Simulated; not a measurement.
HfC (P6₃/mmc, No. 194; start mp-1096993; another space group than a measured phase of this formula), treated with LDA (plane waves, PAW).

Output (set-up and result lines):

```
Relaxation: its limit of steps is 80 (relax.max_steps)
Crystal: 4 atoms, lattice volume = 46.737 Å³
Basis set: ecut = 520 eV, 1243 PW (Γ), exchange–correlation on 50×50×80 points (8 copies of the dense FFT grid, shifted against one another)
Bands: 36, of which v1, the nominal top of the filled ones, is band 30 counted from 1 (29 counted from 0)
Symmetry: 24 space group operations
Space group: P63/mmc (ITA 194), of the structure as read, at distance tolerance 3.6e-5 Å
k-points: 259 of 3888
Functional: x = slater, c = lda
SCF iter   1: F=—  HF=-31443.030849 eV  |F-HF|=—  |Δ(HF+E_count)|=         —  Δρ=1.40e-2  dr2=9.70e-2
SCF iter   2: F=—  HF=-31443.010655 eV  |F-HF|=—  |Δ(HF+E_count)|=   2.02e-2  Δρ=6.53e-3  dr2=1.45e-2
  ...
SCF 1 converged in 7 iterations: F = -31443.007334 eV  dr2 = 3.88e-8
Crystal: 4 atoms, lattice volume = 46.737 Å³
Initial density: handed on by an earlier stage of this run
SCF 2 converged in 5 iterations: F = -31443.007357 eV  dr2 = 3.19e-8
Crystal: 4 atoms, lattice volume = 46.737 Å³
SCF 3 converged in 5 iterations: F = -31443.007377 eV  dr2 = 4.73e-9
Crystal: 4 atoms, lattice volume = 46.737 Å³
SCF iter   5: F=—  HF=-31443.007377 eV  |F-HF|=—  |Δ(HF+E_count)|=  1.09e-11  Δρ=1.40e-7  dr2=8.74e-12
SCF iter   6: F=-31443.007377 eV  HF=-31443.007377 eV  |F-HF|=3.64e-12  |Δ(HF+E_count)|=  3.64e-12  Δρ=4.80e-8  dr2=7.89e-13
SCF 4 converged in 6 iterations: F = -31443.007377 eV  dr2 = 7.89e-13
SCF converged after 6 iterations
Free energy (F): -31443.007377 eV
Internal energy: -31443.002418 eV  (E = F + TS)
E sigma→0 (E₀):  -31443.004897 eV
Fermi energy:    21.897989 eV
--- Forces (eV/Å), atoms counted from 1 ---
  atom   1  Hf    -0.00000000    -0.00000000     0.00000000
  atom   2  Hf     0.00000000     0.00000000     0.00000000
  atom   3  C      0.00000000     0.00000000     0.00000000
  atom   4  C      0.00000000    -0.00000000     0.00000000
--- Stress (GPa, compression-positive) ---
        5.463250      -0.000000       0.000000
        0.000000       5.463250       0.000000
        0.000000       0.000000       5.464381
  P = ⅓ Tr σ = 5.4636 GPa (54.636 kbar)
```

### Question
Write an input file that produces this run.

### Answer
This is not unique; one that fits is 
Input:
```yaml
crystal:
  lattice:
    - [3.2554459208, 0.0, 0.0]
    - [-1.6277229604, 2.8192988681, 0.0]
    - [0.0, 0.0, 5.092213839]
  atoms:
    - { symbol: Hf, position: [0.6666666667, 0.3333333333, 0.75] }
    - { symbol: Hf, position: [0.3333333333, 0.6666666667, 0.25] }
    - { symbol: C, position: [0.0, 0.0, 0.0] }
    - { symbol: C, position: [0.0, 0.0, 0.5] }
basis:
  ecutwfc: 520
  ecutrho_ratio: 4
  xc_grid: 2
kpoints:
  mp_grid: { grid: [18, 18, 12] }
hamiltonian:
  xc: lda
  dispersion: none
  pseudopotentials: { kind: paw }
scf:
  occupations: { method: fermi_dirac, width: 0.05 }
output:
  forces: true
  stress: true
  eigenvalues: true
relax:
  f_tol: 0.004
  escape_saddle: false
  max_steps: 80
  cell: { stress_tol: 0.02, fix: [volume] }
```

The cell is one volume of an energy–volume scan, off the minimum.

The PAW data were made under PBE.

Note: the relaxation could not lower the start's symmetry, so the cell can be a saddle point above a distorted one.

A start named mp-… is a Materials Project structure, which can be a computed phase never made.

The program is a first-principles code.
